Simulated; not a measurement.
Worked example: zone-centre phonon calculation of HfNi (P1, 4 atoms in the cell).

Method: LDA (PW92), PAW files made with PBE (plane waves).

```
HfNi
1.0
    1.60093    -4.91694     0.00000
    1.60093     4.91694     0.00000
    0.00000     0.00000     4.03489
Hf Ni
2 2
Direct
  0.85959   0.13978   0.74521
  0.14608   0.86198   0.24918
  0.57669   0.40886   0.75596
  0.41764   0.58938   0.24965
```

Reference input (self-consistent single point, DFT, PBEsol, plane waves, PAW files made with PBE): kpoints.mp_grid.grid = 6 6 5; hamiltonian.xc = pbesol; hamiltonian.pseudopotentials = {kind: paw} (the program's default PAW files); scf.occupations.method = fermi_dirac; scf.occupations.width = 0.1 eV. This run's input differs from it in these lines:

Input:
```diff
@@ -13,3 +13,3 @@
 hamiltonian:
-  xc: pbesol
+  xc: lda
   pseudopotentials: { paw: { folder: ./paw }, kind: paw }
@@ -17,6 +17,4 @@
   occupations: { method: fermi_dirac, width: 0.1 eV }
-output:
-  forces: true
-  eigenvalues: true
-  stress: true
+phonons:
+  method: dfpt
```

Output (repeated stretches shortened):

```
SCF iter   1: F=—  HF=-42506.591866 eV  |F-HF|=—  |Δ(HF+E_count)|=         —  Δρ=2.79e-1  dr2=3.57e1  ethr=3.10e-3  ⟨swp⟩=5.8  Hψ=15125  notcnv=0  defer=9
all-band conjugate gradients solve this SCF's bands
preconditioner: auto → Kerker (q_TF=auto, 2.881 Å⁻¹)
SCF iter   2: F=—  HF=-42504.295209 eV  |F-HF|=—  |Δ(HF+E_count)|=    2.30e0  Δρ=1.03e-1  dr2=5.48e0  ethr=3.10e-3  ⟨swp⟩=2.3  Hψ=7546  notcnv=0  defer=40
   [... lines left out ...]
SCF iter  13: F=—  HF=-42503.861535 eV  |F-HF|=—  |Δ(HF+E_count)|=  1.46e-11  Δρ=5.91e-7  dr2=2.29e-10  ethr=1.54e-12  ⟨swp⟩=2.2  Hψ=7289  notcnv=0  defer=59
SCF iter  14: F=—  HF=-42503.861535 eV  |F-HF|=—  |Δ(HF+E_count)|=  7.28e-11  Δρ=3.60e-7  dr2=5.98e-11  ethr=1.00e-12  ⟨swp⟩=2.1  Hψ=6086  notcnv=0  defer=59
SCF iter  15: F=—  HF=-42503.861535 eV  |F-HF|=—  |Δ(HF+E_count)|=  7.28e-12  Δρ=1.45e-7  dr2=1.08e-11  ethr=1.00e-12  ⟨swp⟩=1.0  Hψ=4821  notcnv=0  defer=59
SCF iter  16: F=-42503.861535 eV  HF=-42503.861535 eV  |F-HF|=7.28e-12  |Δ(HF+E_count)|=  7.28e-12  Δρ=3.60e-8  dr2=5.24e-13  ethr=1.00e-12  ⟨swp⟩=4.5  Hψ=43047  notcnv=0
SCF 1 converged in 16 iterations: F = -42503.861535 eV  dr2 = 5.24e-13
DFPT response loops at Γ: preconditioner auto → Kerker (q_TF=auto, 2.881 Å⁻¹) (partly filled bands, converged f_vac=0.000) …
phonon interpolation: 2 periodic images of 2 blocks of the force constants (a block to an ordered pair of atoms and a translation) lie up to 3.96e-3 Å farther …
Free energy (F): -42503.861535 eV
Internal energy: -42503.777332 eV  (E = F + TS)
E sigma→0 (E₀):  -42503.819433 eV
Entropy (-TS):   -0.084203 eV (-21.051 meV/atom)
Fermi energy:    18.689332 eV
   [... lines left out ...]
  ASR residual: 5.325e-4 → 0.000e0 eV/Å²; symmetrization residual: 5.071e-6 eV/Å²
  ASR residual per site (eV/Å²): 5.06e-4 5.32e-4 1.40e-4 2.55e-4
  Γ frequencies (cm⁻¹): 0.00 0.00 0.00 90.05 107.68 127.34 151.07 168.37 169.00 173.75 190.16 210.24
  non-analytic LO–TO correction: not included (Born effective charges unavailable; polar crystals: no LO–TO splitting at Γ)
```

The run converged in 16 iterations. 

Summary of the result:
```
Quantity                                                                                               Result
--------------------------------------------------------  ---------------------------------------------------
Free energy E − TS (on the zero of these files)                                                -42503.8615 eV
Fermi level (on the code's own zero)                                                                 18.69 eV
Zone-centre frequencies (cm⁻¹; negative means imaginary)  0, 0, 0, 90, 108, 127, 151, 168, 169, 174, 190, 210
```

The starting cell comes from a database of computed structures (which also holds hypothetical and non-ambient phases and stackings), without a prior relaxation at this level. Its atoms were displaced at random from the sites of space group no. 63, so forces remain on them, and the frequencies are those of this distorted geometry, not the phonons of the equilibrium crystal. Spin polarisation is off.

Cost on one core of a shared machine: roughly 3 min.
